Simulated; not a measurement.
## Hypothetical zinc blende LiF, response to strain

Start from LiF in the zinc blende structure (space group F-43m, No. 216; a = 4.364 Å; a hypothetical phase, not in the database extracts checked). Axes: x, y, z lie along the cube axes.

Strains are applied to the cell and any free atomic positions relax; under biaxial strain the out-of-plane vector relaxes too; under stress the whole cell relaxes.

The values are results of plane-wave PAW DFT at the PBE level (unnamed code 420 eV), no spin-orbit coupling, not measurements.

Notes on the quantities. pressure: mean of the normal stresses, compression positive; energy relative to the base: free energy F.

```json
[
 {"case": "base", "band gap": "7.65 eV", "electron mass": "0.82 mₑ (at Γ)", "pressure": "0.00 GPa", "energy relative to the base": "0 meV/atom", "shortest interatomic distance": "1.890 Å"},
 {"case": "biaxial strain −1.62 %, plane normal [001], relaxed out of plane", "band gap": "7.69 eV", "electron mass": "0.83 mₑ (at Γ)", "pressure": "0.56 GPa", "energy relative to the base": "+0.9 meV/atom", "shortest interatomic distance": "1.883 Å"},
 {"case": "biaxial strain −4.19 %, plane normal [111], relaxed out of plane", "band gap": "7.86 eV", "electron mass": "0.80 mₑ out of plane, 0.86 mₑ in plane (at Γ)", "pressure": "3.55 GPa", "energy relative to the base": "+14 meV/atom", "shortest interatomic distance": "1.847 Å"},
 {"case": "biaxial strain −4.18 %, plane normal [111], relaxed out of plane", "band gap": "7.86 eV", "electron mass": "0.80 mₑ out of plane, 0.86 mₑ in plane (at Γ)", "pressure": "3.54 GPa", "energy relative to the base": "+14 meV/atom", "shortest interatomic distance": "1.847 Å"},
 {"case": "isotropic strain +4.70 %", "band gap": "6.97 eV", "electron mass": "0.80 mₑ (at Γ)", "pressure": "-5.38 GPa", "energy relative to the base": "+29 meV/atom", "shortest interatomic distance": "1.979 Å"},
 {"case": "uniaxial strain ε_yy = +0.93 %", "band gap": "7.60 eV", "electron mass": "0.82 mₑ (at Γ)", "pressure": "-0.48 GPa", "energy relative to the base": "+0.2 meV/atom", "shortest interatomic distance": "1.896 Å"},
 {"case": "uniaxial strain ε_zz = +1.62 %", "band gap": "7.56 eV", "electron mass": "0.82 mₑ (at Γ)", "pressure": "-0.81 GPa", "energy relative to the base": "+0.6 meV/atom", "shortest interatomic distance": "1.900 Å"},
 {"case": "tensor shear ε_xz = +1.41 %", "band gap": "7.60 eV", "electron mass": "0.82 mₑ (at Γ)", "pressure": "0.00 GPa", "energy relative to the base": "+0.9 meV/atom", "shortest interatomic distance": "1.884 Å"},
 {"case": "uniaxial stress, 8 GPa tension along x", "band gap": "7.16 eV", "electron mass": "0.81 mₑ (at Γ)", "pressure": "–", "energy relative to the base": "+32 meV/atom", "shortest interatomic distance": "1.935 Å"},
 {"case": "uniaxial stress, 3 GPa tension along x", "band gap": "7.48 eV", "electron mass": "0.82 mₑ (at Γ)", "pressure": "–", "energy relative to the base": "+6.4 meV/atom", "shortest interatomic distance": "1.904 Å"}
]
```

Masses are band curvatures over ±0.01 Å⁻¹ around the edge. Stability under load was not tested beyond the relaxation. Under 8 GPa tension along x the cell is strongly stretched, but it is still a distorted zinc blende structure with four equal Li–F bonds per atom.
